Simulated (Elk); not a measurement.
Worked example: self-consistent single point of Au (Fm-3m, 1 atom in the cell) in Elk.

Level of theory: PBEsol, all-electron FP-LAPW, Elk's shipped species files, APW+lo basis with extra local orbitals in Elk.

```
Au
1.0
    0.00000     2.03388     2.03388
    2.03388     0.00000     2.03388
    2.03388     2.03388     0.00000
Au
1
Direct
  0.00000   0.00000   0.00000
```

Reference input (self-consistent single point, DFT, PBEsol, all-electron FP-LAPW, Elk's shipped species files, APW+lo basis with extra local orbitals): xctype = 22; rgkmax = 7.5; stype = 3; swidth = 0.00367493 Ha; ngridk = 8 8 8; gmaxvr = 14 1/bohr; nxlo = 2; lorbcnd = true; rmtscf = 0.91; lmaxi = 3. This run's input differs from it in these lines:

```diff
@@ -25,6 +25,6 @@
 stype
-  3
+  0
 
 swidth
-  0.00367493
+  0.000734986
 
@@ -42,3 +42,3 @@
 ngridk
-  8 8 8
+  13 13 13
```

Output (repeated stretches shortened):

```
│ Self-consistent loop started │
│ Loop number : 1 │
 total energy                :     -19038.3783109
│ Loop number : 2 │
 total energy                :     -19038.7527688
RMS change in Kohn-Sham potential (target) :   0.1894042976     (  0.1000000000E-05)
Absolute change in total energy (target)   :   0.3744579534     (  0.1000000000E-03)
│ Loop number : 3 │
 total energy                :     -19039.8735619
RMS change in Kohn-Sham potential (target) :   0.1688460800     (  0.1000000000E-05)
Absolute change in total energy (target)   :    1.214407598     (  0.1000000000E-03)
│ Loop number : 4 │
   [... lines left out ...]
Absolute change in total energy (target)   :   0.7699885718E-03 (  0.1000000000E-03)
│ Loop number : 13 │
 total energy                :     -19042.7197254
RMS change in Kohn-Sham potential (target) :   0.1342462807E-05 (  0.1000000000E-05)
Absolute change in total energy (target)   :   0.1540177291E-03 (  0.1000000000E-03)
│ Loop number : 14 │
 total energy                :     -19042.7197511
RMS change in Kohn-Sham potential (target) :   0.2981094297E-06 (  0.1000000000E-05)
Absolute change in total energy (target)   :   0.1284921018E-04 (  0.1000000000E-03)
Convergence targets achieved

│ Loop number : 15 │

Energies :
 Fermi                       :     0.350513619002
 total energy                :     -19042.7197550

Density of states at Fermi energy :    27.55397170
 (states/Hartree/unit cell)

Estimated indirect band gap :   0.6513505034E-03
 from k-point     45 to k-point     40
Estimated direct band gap   :   0.6910968667E-01
 at k-point     40

Charges :
 core                        :    48.00000000
 valence                     :    31.00000000
 interstitial                :    1.405753287
 muffin-tins (core leakage)
  species :    1 (Au)
   atom    1                 :    77.59424671     (  0.3834381353E-03)
 total in muffin-tins        :    77.59424671
 total calculated charge     :    78.99488517
 total charge                :    79.00000000
 error                       :   0.5114832218E-02

│ Self-consistent loop stopped │
```

The run converged in 15 iterations. The count includes the last loop, which Elk runs after its targets are met. 

The starting cell has typed, rounded lattice constants, without a prior relaxation at this level. Its lattice was rescaled by up to half a per cent. Spin-orbit coupling is off. Values depend on the basis (sphere radii, cutoffs, local orbitals), which need not be converged. The log's line on a gap gives a spacing of levels on this mesh, which the program prints for metals too. The density of states at the Fermi energy isn't converged either: with so narrow a smearing it depends strongly on the few levels that the mesh puts near the Fermi energy.
